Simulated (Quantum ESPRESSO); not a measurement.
Input and output of a self-consistent single point for Zr (P6_3/mmc, 2 atoms in the cell) (Quantum ESPRESSO)

Level of theory: PBE, PseudoDojo standard norm-conserving (PBE) pseudopotentials (plane waves; Quantum ESPRESSO).

This input was run:

```fortran
&CONTROL
    calculation = 'scf',
    prefix = 'zr',
    outdir = './tmp',
    pseudo_dir = './',
    tprnfor = .true.,
    tstress = .true.,
/
&SYSTEM
    ibrav = 0,
    nat = 2,
    ntyp = 1,
    ecutwfc = 70,
    occupations = 'smearing',
    smearing = 'cold',
    degauss = 0.0073499,
/
&ELECTRONS
    conv_thr = 1.0e-11,
    mixing_beta = 0.4,
/
ATOMIC_SPECIES
Zr    91.2240  Zr.upf
ATOMIC_POSITIONS {angstrom}
Zr    0.000000000    1.897848864    1.312192250
Zr    1.643585329    0.948924432    3.936576750
K_POINTS {automatic}
9 9 5  0 0 0
CELL_PARAMETERS {angstrom}
   3.287170658     0.000000000     0.000000000
  -1.643585329     2.846773296     0.000000000
   0.000000000     0.000000000     5.248769000
```

Output (repeated stretches shortened):

```
     Message from routine setup:
     using ibrav=0 with symmetry is DISCOURAGED, use correct ibrav instead
     G-vector sticks info
     --------------------
     sticks:   dense  smooth     PW     G-vecs:    dense   smooth      PW
     Sum         745     745    211                26237    26237    4151

     bravais-lattice index     =            0
     lattice parameter (alat)  =       6.2119  a.u.
     unit-cell volume          =     331.4585 (a.u.)^3
     number of atoms/cell      =            2
     number of atomic types    =            1
     number of electrons       =        24.00
     number of Kohn-Sham states=           16
     kinetic-energy cutoff     =      70.0000  Ry
     charge density cutoff     =     280.0000  Ry
     scf convergence threshold =      1.0E-11
     mixing beta               =       0.4000
     number of iterations used =            8  plain     mixing
     Exchange-correlation= PBE
                           (   1   4   3   4   0   0   0)

     crystal axes: (cart. coord. in units of alat)
               a(1) = (   1.000000   0.000000   0.000000 )
               a(2) = (  -0.500000   0.866025   0.000000 )
               a(3) = (   0.000000   0.000000   1.596744 )

     reciprocal axes: (cart. coord. in units 2 pi/alat)
               b(1) = (  1.000000  0.577350 -0.000000 )
               b(2) = (  0.000000  1.154701  0.000000 )
               b(3) = (  0.000000 -0.000000  0.626275 )

     ./Zr.upf
     Pseudo is Norm-conserving + core correction, Zval = 12.0
     Using radial grid of 1622 points,  6 beta functions with:

     atomic species   valence    mass     pseudopotential
     Zr               12.00    91.22400     Zr( 1.00)

     24 Sym. Ops., with inversion, found (12 have fractional translation)

   Cartesian axes

     site n.     atom                  positions (alat units)
         1        Zr     tau(   1) = (   0.0000000   0.5773503   0.3991859  )
         2        Zr     tau(   2) = (   0.5000000   0.2886751   1.1975578  )

     number of k points=    36  Marzari-Vanderbilt smearing, width (Ry)=  0.0073
                       cart. coord. in units 2pi/alat
        k(    1) = (   0.0000000   0.0000000   0.0000000), wk =   0.0049383
        k(    2) = (   0.0000000   0.0000000   0.1252549), wk =   0.0098765
        k(    3) = (   0.0000000   0.0000000   0.2505098), wk =   0.0098765
   [... 33 lines left out ...]

     Dense  grid:    26237 G-vectors     FFT dimensions: (  36,  36,  54)

     Initial potential from superposition of free atoms

     starting charge      23.9953, renormalised to      24.0000

     Self-consistent Calculation

     iteration #  1     ecut=    70.00 Ry     beta= 0.40
     Davidson diagonalization with overlap
     ethr =  1.00E-02,  avg # of iterations =  2.6

     Threshold (ethr) on eigenvalues was too large:
     Diagonalizing with lowered threshold

     Davidson diagonalization with overlap
     ethr =  1.05E-04,  avg # of iterations =  4.5

     total energy              =    -202.48089362 Ry
     estimated scf accuracy    <       0.04005633 Ry

     iteration #  2     ecut=    70.00 Ry     beta= 0.40
     Davidson diagonalization with overlap
     ethr =  1.67E-04,  avg # of iterations =  1.8

     total energy              =    -202.48100040 Ry
     estimated scf accuracy    <       0.00684898 Ry

     iteration #  3     ecut=    70.00 Ry     beta= 0.40
     Davidson diagonalization with overlap
     ethr =  2.85E-05,  avg # of iterations =  2.2

     total energy              =    -202.48207254 Ry
     estimated scf accuracy    <       0.00038418 Ry

   [... 6 blocks of this kind left out ...]

     iteration # 10     ecut=    70.00 Ry     beta= 0.40
     Davidson diagonalization with overlap
     ethr =  7.00E-12,  avg # of iterations =  2.0

     total energy              =    -202.48214106 Ry
     estimated scf accuracy    <          2.1E-11 Ry

     iteration # 11     ecut=    70.00 Ry     beta= 0.40
     Davidson diagonalization with overlap
     ethr =  1.00E-13,  avg # of iterations =  4.6

     End of self-consistent calculation

          k = 0.0000 0.0000 0.0000 (  3273 PWs)   bands (ev):

   -35.6878 -35.5657 -14.1248 -13.3861 -13.3861 -13.2841 -13.2675 -13.2675
     7.7156  10.3760  14.1222  14.1222  14.2274  14.2310  14.7594  14.7594

          k = 0.0000 0.0000 0.1253 (  3309 PWs)   bands (ev):

   -35.6763 -35.5775 -14.0488 -13.3748 -13.3748 -13.3691 -13.2789 -13.2789
     8.0250  10.3034  13.7411  13.9960  13.9960  13.9989  14.5478  14.5478

   [... 34 blocks of this kind left out ...]

     the Fermi energy is    13.3035 ev

!    total energy              =    -202.48214106 Ry
     estimated scf accuracy    <          5.2E-12 Ry
     smearing contrib. (-TS)   =      -0.00021642 Ry
     internal energy E=F+TS    =    -202.48192464 Ry

     The total energy is F=E-TS. E is the sum of the following terms:
     one-electron contribution =     -39.55985749 Ry
     hartree contribution      =      28.46009721 Ry
     xc contribution           =     -39.96300452 Ry
     ewald contribution        =    -151.41915984 Ry

     convergence has been achieved in  11 iterations

     Forces acting on atoms (cartesian axes, Ry/au):

     atom    1 type  1   force =     0.00000000   -0.00000000    0.00000000
     atom    2 type  1   force =     0.00000000    0.00000000    0.00000000

     Total force =     0.000000     Total SCF correction =     0.000000

          total   stress  (Ry/bohr**3)                   (kbar)     P=      -41.25
  -0.00028717   0.00000000  -0.00000000          -42.24        0.00       -0.00
   0.00000000  -0.00028717  -0.00000000            0.00      -42.24       -0.00
  -0.00000000  -0.00000000  -0.00026682           -0.00       -0.00      -39.25

   JOB DONE.
```

The run converged in 11 iterations.

The starting cell comes from a database of computed structures (which also holds hypothetical and non-ambient phases and stackings), without a prior relaxation at this level. Its lattice was rescaled by a random factor within 2.5 % of one. With a pressure of about -4 GPa the cell is away from its equilibrium volume at this level.
